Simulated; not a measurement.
# KTaO3: stress against strain

KTaO3 (cubic perovskite, Pm-3m, 13.035 Å³/atom and stress up to 0.01 GPa in the relaxed cell) under an equal strain ε in the (111) plane with the normal axis free, as in a coherent film. PBE in a plane-wave DFT program (PAW, default set), 420 eV, 8×8×8 Γ-centred mesh, Fermi-Dirac smearing 0.05 eV; ions are relaxed, or left where forces stay under 0.02 eV/Å, within the symmetry of each cell. Stress is positive for a compressed cell.

Here s stands for strain and y for stress xx.

```
strain (%)  stress xx (GPa)
----------  ---------------
-1.00                  3.56
-0.50                  1.76
0.00                   0.01
0.50                  -1.72
1.00                  -3.40
2.50                      ?
```

Using a straight line, estimate the missing y at s = 2.50 from the other rows, showing the fit.

Means: s 0, y 0.042. About the means, the sum of products is -8.7000 and the sum of squares of s is 2.5000; the slope is their ratio. Least squares gives y = 0.042 - 3.4800·s. Residuals (row less fit): 0.038, -0.022, -0.032, -0.022, 0.038; standard error 0.040 (degrees of freedom: 3). The slope gives the biaxial elastic modulus of this plane = 348 ± 3 GPa (± standard error of the fit, which holds the terms cut off). At the withheld row, y = 0.042 - 3.4800 × 2.5 = -8.658 GPa. The calculation gives -8.22 GPa, 0.438 GPa above the prediction (3.7 % of the range of y in the table). The row lies outside the fitted rows, so this is an extrapolation. From the scatter of the fitted rows alone, a prediction at this place has a standard error of 0.078 GPa, so the miss is 5.6 times that.

A polynomial of degree 2 through the 10 other runs of the series gives -8.22 there, so most of the miss is curvature that the fit leaves out. The primitive cell can neither tilt nor turn polar against its symmetry, as such crystals can under strain. Rows are the converged runs of the series near zero and its far end; series whose fitted rows scatter by over a few per cent of the range, as at a crossing or softening among them, aren't shown in this form, nor equations of state whose B0' disagrees with the runs' pressures. Most that stay on the fit to the last digits aren't either.
